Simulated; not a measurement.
**Si under a change: biaxial strain +1.00 %, plane normal [001], relaxed out of plane**

Take Si in the diamond structure (space group Fd-3m, No. 227; a = 5.470 Å) as the base. Axes: x, y, z lie along the cube axes.

Now apply this change: tensile biaxial strain of 1.00 % in the plane normal to [001], as in epitaxy on a mismatched substrate; the out-of-plane cell vector and the atoms relax.

Level of theory: PBE, spin-orbit coupling left out. k-mesh 10×10×10 (Γ-centred); smearing 0.05 eV (Fermi–Dirac).

- Volume per atom: 20.72 Å³ (base 20.46 Å³)
- Space group: I4_1/amd (No. 141) (base Fd-3m (No. 227))
- Shortest interatomic distance: 2.379 Å (base 2.369 Å)
- Energy relative to the base (free energy F): +2.1 meV/atom
- Pressure (mean of the normal stresses, compression positive): -1.09 GPa (base 0.00 GPa)
- Band gap: 0.46 eV (base 0.61 eV)
- Gap character: indirect, Γ → Γ–M (80 % along)
- Electron mass: 0.97 mₑ along k, 0.20 mₑ across (off the special points) (base 0.94 mₑ along k, 0.20 mₑ across (off the special points))
- Hole mass: 0.15 mₑ out of plane, 0.26 mₑ in plane (at Γ)
- Valence-band top at Γ (three highest levels, from the VBM): 0.00, -0.12, -0.12 eV (base 0.00, 0.00, 0.00 eV)
- Out-of-plane strain: -0.75 %
- Ratio −ε⊥/ε∥: 0.75

Masses are band curvatures over ±0.01 Å⁻¹ around the edge. Along k means along the line from Γ to the band edge. Stability against distortions was not tested. k-point labels follow each cell's own Brillouin zone.
